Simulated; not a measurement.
**Lu: stress against strain**

Lu (hcp, P6_3/mmc, 29.181 Å³/atom at rest, c along z) under a strain ε along a direction in the basal plane (axis x), the other axes held. PBE in a plane-wave DFT program (PAW, default set), 420 eV, 19×19×11 Γ-centred mesh, Fermi-Dirac smearing 0.10 eV; ions are relaxed within the symmetry of each cell. Stress is positive for a compressed cell.

Here s stands for strain and y for stress xx.

| strain (%) | stress xx (GPa) |
|---|---|
| -3.00 | ? |
| -1.50 | 1.42 |
| -1.00 | 0.93 |
| -0.50 | 0.45 |
| 0.00 | 0.00 |
| 0.50 | -0.43 |
| 1.00 | -0.87 |
| 1.50 | -1.28 |

The 7 complete rows are fitted with a straight line, y against s. Means: s 0, y 0.031. About the means, the sum of products is -6.2900 and the sum of squares of s is 7.0000; the slope is their ratio. Least squares gives y = 0.031 - 0.8986·s. Residuals (row less fit): 0.041, 0.000, -0.030, -0.031, -0.012, -0.002, 0.037; standard error 0.032 (degrees of freedom: 5). The slope gives the elastic constant C11 = 90 ± 1.2 GPa.

### Question
Predict the withheld y at s = -3.00 from the fit, and compare with the calculation.

### Answer
y = 0.031 - 0.8986 × (-3.0) = 2.727 GPa. The calculation gives 2.96 GPa, 0.233 GPa above the prediction (5.5 % of the range of y in the table). The row lies outside the fitted rows, so this is an extrapolation. From the scatter of the fitted rows alone, a prediction at this place has a standard error of 0.050 GPa, so the miss is 4.7 times that.

One order more, fitted to all 13 runs of the series, follows each within 0.01, so the miss is the next term of a smooth law. In a metal these values are sensitive to mesh and smearing; energies are taken to zero smearing, stresses follow the free energy. Rows are the converged runs of the series near zero and its far end; series whose fitted rows scatter by over a few per cent of the range, as at a crossing or softening among them, aren't shown in this form. Most that stay on the fit to the last digits aren't either.
